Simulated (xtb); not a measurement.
xtb 6.7.1, GFN1-xTB: Mo(NMe)2(OH)(SH) (C[N]=[Mo]([OH])([SH])=[N]C), 15 atoms. The geometry is a generated start, not checked to be a minimum at this level.

| Property | Value |
|---|---|
| method | GFN1-xTB |
| --acc | 1 (default) |
| --etemp (K) | 300 (default) |
| detailed input (--input) | none: ANC optimiser, Lindh (1995) Hessian, microcycle=20, maxdispl=1.0, hlow=0.01 (default) |
| basis functions | 56 |
| valence electrons | 44 |

```xyz
15

Mo     0.2048     0.6970     0.5264
N     -1.3014    -0.1749     0.4618
C     -2.4721    -0.9131     0.1791
H     -2.2592    -1.7748    -0.4697
H     -2.9188    -1.2847     1.1081
H     -3.2189    -0.2778    -0.3149
N      1.4047     0.2288    -0.6444
C      2.2039    -0.2694    -1.6934
H      2.8996    -1.0195    -1.2989
H      1.5847    -0.7537    -2.4612
H      2.7944     0.5269    -2.1647
O     -0.0332     2.4796     0.6690
H     -0.2186     3.4111     0.5414
S      1.2172    -0.2724     2.4465
H      0.1129    -0.6032     3.1148
```

Charge 0 and multiplicity 1 are set for this test and not shown to be the ground state.

The structure is relaxed from this start with --opt LEVEL for the levels crude, sloppy, loose, lax, normal, tight, vtight, extreme, once each. Up to the end of the extreme run atoms move by at most 0.38 Å along an axis.

**Question.** Which level is enough to come within 5 meV of the tightest end point?

**Answer.** sloppy: 6 cycles against 77, ending 2.5 meV above.

| level | cycles | energy above the extreme run (meV) | gradient norm (eV/Å) |
|---|---|---|---|
| crude | 4 | 8.2 | 0.31 |
| sloppy | 6 | 2.5 | 0.13 |
| loose | 7 | 1.4 | 0.14 |
| lax | 8 | 0.83 | 0.13 |
| normal | 10 | 0.62 | 0.047 |
| tight | 12 | 0.57 | 0.0097 |
| vtight | 22 | 0.48 | 0.0025 |
| extreme | 77 | — | 0.0012 |
